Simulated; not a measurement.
# YSb: response to strain

Consider YSb in the rock salt structure (space group Fm-3m, No. 225; a = 6.116 Å; relaxed with 0.1 eV smearing). Axes: x, y, z lie along the cube axes.

Strains are applied to the cell and any free atomic positions relax; under biaxial strain the out-of-plane vector relaxes too.

Calculations: PBEsol (PAW; 420 eV plane waves; no spin-orbit coupling).

Notes on the quantities. energy relative to the base: free energy F; pressure: mean of the normal stresses, compression positive.

```csv
change,energy relative to the base,volume per atom,pressure,space group
base,0 meV/atom,28.60 Å³,0.0 GPa,Fm-3m (No. 225)
"biaxial strain +2.30 %, plane normal [001], relaxed out of plane",+15 meV/atom,29.79 Å³,[?],I4/mmm (No. 139)
"biaxial strain −1.17 %, plane normal [111], relaxed out of plane",[?],28.28 Å³,0.7 GPa,R-3m (No. 166)
tensor shear ε_xy = −1.62 %,+2.2 meV/atom,28.59 Å³,0.0 GPa,Immm (No. 71)
tensor shear ε_xy = −0.38 %,+0.1 meV/atom,28.60 Å³,0.0 GPa,Immm (No. 71)
```

Problem. Complete the table.

Solution. 
- biaxial strain +2.30 %, plane normal [001], relaxed out of plane, pressure: -2.3 GPa
- biaxial strain −1.17 %, plane normal [111], relaxed out of plane, energy relative to the base: +2.3 meV/atom

Whether these cells are dynamically stable was not tested. All final runs are without spin polarisation.
